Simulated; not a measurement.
**Response to strain in HfS2**

Consider HfS2 in the CdI2 type structure (space group P-3m1, No. 164; layered, stacked along the Cartesian z axis).

```yaml
crystal:
  lattice:
    - [3.60570, 0.00000, 0.00000]
    - [-1.80285, 3.12263, 0.00000]
    - [0.00000, 0.00000, 5.76763]
  atoms:
    - { symbol: Hf, position: [0.00000, 0.00000, 0.00000] }
    - { symbol: S, position: [0.33333, 0.66667, 0.25252] }
    - { symbol: S, position: [0.66667, 0.33333, 0.74748] }
```

Cartesian axes are those of the cell as printed.

Strains are applied to the cell and any free atomic positions relax; under biaxial strain the out-of-plane vector relaxes too.

Calculations: PBE-D3(BJ) (plane waves to 420 eV, PAW, no spin-orbit coupling).

```json
[
 {"variant": "base", "space group": "P-3m1 (No. 164)", "smallest direct gap": "1.81 eV", "band gap": "0.85 eV"},
 {"variant": "biaxial strain −3.78 %, plane normal [001], relaxed out of plane", "space group": "P-3m1 (No. 164)", "smallest direct gap": "1.39 eV", "band gap": "0.41 eV"},
 {"variant": "biaxial strain −0.43 %, plane normal [001], relaxed out of plane", "space group": "P-3m1 (No. 164)", "smallest direct gap": "1.79 eV", "band gap": "0.82 eV"},
 {"variant": "biaxial strain +0.71 %, plane normal [001], relaxed out of plane", "space group": "P-3m1 (No. 164)", "smallest direct gap": "1.80 eV", "band gap": "0.89 eV"},
 {"variant": "isotropic strain −0.78 %", "space group": "P-3m1 (No. 164)", "smallest direct gap": "1.72 eV", "band gap": "0.74 eV"},
 {"variant": "uniaxial strain ε_xx = +3.54 %", "space group": "C2/m (No. 12)", "smallest direct gap": "1.64 eV", "band gap": "0.95 eV"},
 {"variant": "uniaxial strain ε_xx = +5.28 %", "space group": "C2/m (No. 12)", "smallest direct gap": "1.54 eV", "band gap": "0.99 eV"}
]
```

With Hf present, leaving out spin-orbit coupling can change the band edges. Stability against distortions was not tested.

The program is a quantum-chemistry and plane-wave code.
